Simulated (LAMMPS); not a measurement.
System: a free film of Si (diamond structure), 12 Å thick, normal along the third conventional axis, 648 atoms, heated at 2.5e+12 K/s.

Method: classical MD, pair style meam, file library.meam (library.meam-Si), run in LAMMPS.

```tsv
T (K)	share of atoms, solid-like share	share of atoms, share moved over 2 Å
506.1	0.554	0.000
556.7	0.556	0.000
607.3	0.552	0.000
657.9	0.555	0.000
708.5	0.553	0.000
759.1	0.553	0.000
809.8	0.550	0.000
860.4	0.557	0.000
961.6	0.553	0.000
1012	0.547	0.000
1063	0.553	0.002
1113	0.544	0.000
1164	0.543	0.002
1215	0.541	0.000
1265	0.541	0.002
1316	0.540	0.002
1366	0.526	0.006
1417	0.527	0.005
1468	0.535	0.009
1518	0.540	0.005
1569	0.516	0.012
1620	0.513	0.015
1721	0.517	0.017
1771	0.480	0.025
1822	0.454	0.025
1873	0.465	0.051
1923	0.377	0.097
1974	0.047	0.779
2024	0.007	0.929
2075	0.003	0.943
```

The data show:
- melting temperature on heating: about 1950 K (steps of 51 K)
- first temperature step at which 5 % of the atoms have moved over 2 Å: 1873 K

Caution: the potential MEAM library.meam-Si is a first-neighbour MEAM set with a 4 Å cutoff, used here without a parameter file and away from the static properties it was fitted to.
